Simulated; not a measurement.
AlP under load (space group R3m), the program with r2SCAN with spin-orbit coupling, rigid bands. Condition of this run: uniaxial stress along [111] of 1 GPa (compression positive) (the target of the relaxation). Band gap 1.87 eV, N_c = 1.77e19 cm⁻³ and N_v = 2.79e19 cm⁻³ at 300 K, direction-averaged conductivity masses of 0.337 mₑ (electrons) and 0.613 mₑ (holes). Take k_BT = 0.02585 eV.

Problem. Find the intrinsic carrier density and the intrinsic Fermi level.

Solution. n_i = √(N_c N_v) exp(−E_g/2k_BT) = 2.22e19 × exp(−36.17) = 4.3e3 cm⁻³. The level lies (k_BT/2) ln(N_v/N_c) = 6 meV from mid-gap (positive towards the conduction band). Each 0.1 eV added to the gap lowers n_i by a factor of 6.9.

Problem. A film of it is 2 nm thick. Estimate the confinement energies in an infinite well.

Solution. ħ²π²/(2m t²) = 0.376 eV·nm²/(m/mₑ × t²) gives 279 meV for electrons and 153 meV for holes, so the gap would widen to about 2.30 eV. Finite barriers and nonparabolic bands lower this, and with several valleys or bands the heaviest mass along the normal sets the lowest level, not this average.

Problem. What thermal injection velocity √(2k_BT/πm) limits a ballistic channel?

Solution. 9.27e6 cm/s for electrons and 6.87e6 cm/s for holes, a ratio of √(m_h/m_e) = 1.35, for dilute carriers and direction-averaged masses. Under this load holes are much lighter along [111] than across it, so their true velocity depends on the channel's direction.

Rigid bands with the computed gap; masses take one relaxation time for all states.
